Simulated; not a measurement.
Consider this model of amorphous Si96.

```
Si
1.0
   12.31013     0.20219    -0.01117
    0.20219    12.58074     0.10694
   -0.01117     0.10694    12.76712
Si
96
Cartesian
  1.50314   0.54902   0.00587
  0.73501   0.64773   2.27401
  2.36120  12.47803   9.27335
 10.10811  12.04276  12.46315
  5.68248   8.65516   4.99122
  0.63401  12.51890   6.43765
  6.55681   2.44044   9.21718
  2.55032   1.05141   5.83566
 12.07186   0.29121   8.65143
  5.99277   7.05971  12.15795
  7.71030   9.73334  10.32463
 10.85368   0.73529   4.88259
  6.03817   2.86168   6.98208
  2.44358   9.55487   3.35569
  0.73086   9.44373   8.74945
 10.68463   3.36543   2.38357
  7.11773   7.50763  10.16744
  5.24294   6.85090   6.52512
  8.23152   0.77990  11.43340
  2.63013   2.25543   9.52083
  2.75317  11.81520   2.91447
  7.29971   7.86163   1.14825
  3.85732   5.76545   4.81177
  2.52197   6.50383  11.16447
  1.71843   4.70821  12.44658
  7.90120   7.96299   4.72079
  2.21753  10.35174  10.36339
  6.85745   5.05042   6.42379
  2.57317   9.26156   5.64628
  5.70688  11.51945   0.42974
  3.68469   2.55557   7.29776
 11.64673   9.26619   4.70203
  2.59619   9.61644  12.60833
  6.44801   0.38748   3.86238
  2.59559   4.30293   6.14561
  8.84954   5.88007   7.54439
 10.38271   4.52760   0.34717
  3.39166  11.56737   0.68128
  2.02100   5.57146   8.18972
 11.98997   4.70139  11.33937
  4.07712   6.29824   2.26216
 11.70765   3.50218   7.14091
  6.64049   1.07388   0.39215
  9.78919   5.03804   3.81816
  7.58627   9.99353   8.01226
  6.45071  12.01075   7.72808
  7.04565   0.95723   6.04111
  5.81006  10.89219  10.97552
  9.60890   8.42066   1.21409
  9.36517   9.82356   4.88261
 12.27140   6.97389   5.13090
  0.33338   9.60933   0.31884
  6.44243   4.69373   0.07981
 12.40349  12.00453  11.77319
  6.45508   5.83761   2.15964
  4.35150   9.66255   9.56119
 11.19911   6.78181  10.58359
  2.72196   2.61325  12.07235
 10.51477   6.37184   1.96922
  9.58438   1.41110   2.84581
  5.17555   7.48512   8.81480
 11.07808  10.81590   8.95370
  9.66251  10.84381   1.76593
  7.84520  10.96555   3.35285
  4.49258   8.56571   2.95551
  2.18036   6.94188   5.95807
 10.93750   8.61262  12.03982
  0.87100   7.22560   9.49358
 11.26251  12.12702   2.94217
  1.94833   4.87166   2.03765
  8.54065   4.46964  11.63667
  9.57164  10.78454   7.09641
  0.41940   8.83270   2.56795
  3.77124   7.57329  12.82529
  4.50437  10.52012   5.87367
  7.63483   7.84759   7.02847
  0.71641   3.76232   9.15023
  4.75493   3.44944  10.26249
  0.64407  10.15149   6.43416
  4.32832  12.44658   4.49969
  6.26744   9.78653   1.98080
 10.70634   5.40459   6.04127
  0.66192   2.95423   2.99174
  9.27741   0.54587   6.62461
  0.38192   6.47720   2.79216
  8.75700   2.63949  10.13053
 10.32305   1.92647   8.30369
  5.04853   2.88979  12.55993
  4.21411  11.41500   8.01285
  6.84898  12.71088   9.91919
  7.28364   2.12118   2.50357
  8.99060   6.09189   9.92607
  9.87090  10.32955  10.89463
  0.94916   2.82941   5.33716
  3.93690   5.58221   9.56888
  7.57216   5.58480   4.22296
```

Methods: PBE, scalar-relativistic without spin-orbit coupling; r2SCAN, scalar-relativistic without spin-orbit coupling. Neutral PBE cell, which sets geometry, pressure and energy: sampling: a 2×2×2 Γ-centred mesh; Fermi-Dirac width 0.05 eV; no spin polarisation.

A CHGNet melt-quench gave the starting glass, which DFT then relaxed. The hot cell started wider than the set density and was brought back towards it in steps. It is the lowest in DFT energy of 4 quenches. It is a model cell: composition and starting density were chosen by hand, and all elements were melted together. No dispersion term was used. Its density started from a set value of 2.21 and ended at 2.27 g/cm³. Cooling (nominally 120 K/ps over its main leg) ran many orders faster than in experiment, which tends to leave more defects and strain. Values belong to this one cell and scatter from quench to quench. Volume and shape were free in the relaxation.

Task: Give the pressure, the energy against reference phases and the spacing of the highest filled and lowest empty levels.

Result: 
| Property | Result |
|---|---|
| Pressure on a 2×2×2 Γ-centred mesh | 0.05 GPa |
| Largest force and stress component on that mesh (the relaxation ran on one k-point at (1/4, 1/4, 1/4)) | 0.11 eV/Å and 0.1 GPa |
| Energy relative to silicon (lowest mix at this level among the phases computed, not always the ambient ones) | 0.282 eV/atom |
| Gap on a 2×2×2 Γ-centred mesh (PBE) | 0.17 eV |
| Gap at the zone centre (PBE) | 0.32 eV |
| Gap at the zone centre (r2SCAN) | 0.38 eV |
| Distance between the nearest levels spread over more than a fifth of the atoms or a third of the atoms of their main element (six at least) (PBE, zone centre) | 0.32 eV |

Task: At PBE and the zone centre, how localised are the states just below and above the Fermi level (participation number: the atoms over which a state spreads)?

Result: The highest filled state is spread over 44.4 atoms' worth, largest on Si54, with weights by element (charge in smoothed Voronoi cells) Si 1.00. The lowest empty state is spread over 38.6 atoms' worth, largest on Si58, with weights by element (charge in smoothed Voronoi cells) Si 1.00.

So small a spacing is near the smearing width and the bands' dispersion over the mesh, so it is a value of this cell and mesh.

Bonds are counted up to Si-Si 2.72 Å.

A PBE run started with 1 μB on atoms that lack a bond or may hold spare charge lost its moments; other starts weren't tried.
